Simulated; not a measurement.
# Band gap of rock-salt LaN at several levels of theory

No measured gap is given here.

| level (code) | value (eV) | cell (Å³/atom) |
|---|---|---|
| LDA+SOC | 0.00 | 18.66 |
| PBEsol+SOC | 0.00 | 18.66 |
| PBE-D3(BJ) | 0.00 | 18.28 |
| r²SCAN+SOC | 0.12 (direct) | 18.66 |
| PBE0 | 1.46 | 18.66 |

Computed values are for a static lattice. Levels without +SOC have no spin–orbit coupling; where heavier elements are present it shifts gaps, mostly down, and can invert bands. A gap of zero means that the bands touch or overlap; how far they overlap is not shown.  PBE-D3(BJ), r²SCAN+SOC: the gap is read on the k mesh or supercell of the run alone and can be too large. Values are at the measured cell; PBE-D3(BJ) at the level's own equilibrium cell. Cutoffs and k meshes differ between the levels. The program's density-functional and Hartree–Fock values are scalar-relativistic unless marked +SOC, with PAW data made under PBE.

The program is a code for electronic structure.
